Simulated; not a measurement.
Take KNbO3 in the cubic perovskite structure (space group Pm-3m, No. 221; a = 3.9867 Å) as the base. Axes: x, y, z lie along the cube axes.

Structures relaxed with PBEsol (plane waves to 420 eV, PAW, no spin-orbit coupling), earlier PAW set.

Base:

Simulated powder pattern, Mo Kα, λ = 0.71073 Å (kinematic, ideal powder, no thermal factors, no anomalous dispersion; the 8 strongest lines at most, above 2 %, up to 2θ = 40°):

| 2θ (°) | I/Imax (%) | hkl |
|---|---|---|
| 10.23 | 43 | (100) |
| 14.48 | 100 | (110) |
| 20.54 | 45 | (200) |
| 22.99 | 20 | (210) |
| 25.22 | 43 | (211) |
| 29.21 | 28 | (220) |
| 32.74 | 19 | (310) |
| 38.97 | 22 | (321) |

It is then changed as follows: the symmetric strain tensor [-0.0068 0.0088 0.0026; 0.0088 0.0283 -0.0102; 0.0026 -0.0102 0.0193], atoms relaxed at fixed cell.

Q: How do the reflections move or split?

A: 
Simulated powder pattern, Mo Kα, λ = 0.71073 Å (kinematic, ideal powder, no thermal factors, no anomalous dispersion; the 8 strongest lines at most, above 2 %, up to 2θ = 40°):

| 2θ (°) | I/Imax (%) | hkl |
|---|---|---|
| 14.01 | 100 | (0 1 -1) |
| 14.21 | 96 | (110) |
| 14.29 | 95 | (011) |
| 14.36 | 94 | (101) |
| 14.44 | 92 | (1 0 -1) |
| 14.46 | 92 | (1 -1 0) |
| 19.97 | 89 | (020) |
| 20.15 | 87 | (002) |

The indices refer to the base's conventional cell; one index is shown for lines that coincide. The space group is now P-1 (No. 2).

No phonon test of stability was made. Many cubic perovskites are stable only at high temperature; tilts and polar distortions were not tested. This is not the structure that KNbO3 has at room temperature and ambient pressure.

The program is a quantum-chemistry and plane-wave code.
